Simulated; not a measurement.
Ni on a Ta site (surface) in a 3x3 cell of the 1x1 (110) surface of bcc Ta

The numbers are results of PBE (plane waves to 420 eV, PAW), not measurements.

Model: 36-atom slab, 6.8 Å thick at the start (thin: gaps and levels are the slab's own), 4x4x1 mesh, Fermi-Dirac 0.1 eV, dipole correction, 9 atoms held, the rest relaxed; start symmetry kept, larger cells not searched; spin-polarised, no spin-orbit, no U. The starting moment vanished.

```json
{
 "formation energy against fcc Ni, ferromagnetic, bcc Ta": "-0.51 eV",
 "work_function_of_the_top_face": "4.55 eV",
 "change_of_the_work_function": "-0.21 eV",
 "change_of_the_step_from_the_bottom_to_the_top_vacuum_level_against_the_clean_slab": "-0.19 eV",
 "energy_released_by_relaxation": "0.29 eV",
 "magnetic_moment_of_the_cell": "0.00 μB",
 "largest_move_of_an_atom (the Ni, inward)": "0.27 Å"
}
```
